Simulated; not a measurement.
Base system: PbTe in the rock salt structure (space group Fm-3m, No. 225; a = 6.4420 Å). Axes: x, y, z lie along the cube axes.

Modification: the symmetric strain tensor [0.0016 -0.0066 -0.0024; -0.0066 -0.0077 0.0052; -0.0024 0.0052 -0.0116], atoms relaxed at fixed cell.

Levels (PAW): PBEsol (420 eV, no SOC); r2SCAN (500 eV, without spin-orbit coupling); HSE06 (420 eV, no spin-orbit coupling).

At the geometry relaxed with PBEsol, these levels gave the following band gaps, in shuffled order: (a) 0.81 eV, (b) 0.90 eV, (c) 0.48 eV.

Problem. Match each gap to its level.

Solution. (a) r2SCAN; (b) HSE06; (c) PBEsol.

Single points use the geometry relaxed with PBEsol. The hybrid gap comes from the SCF mesh plus the semilocal run's edge points and a few special points and is an upper bound. Spin-orbit coupling, missing from the scalar runs, can matter with Pb and Te. No phonon test of stability was made.
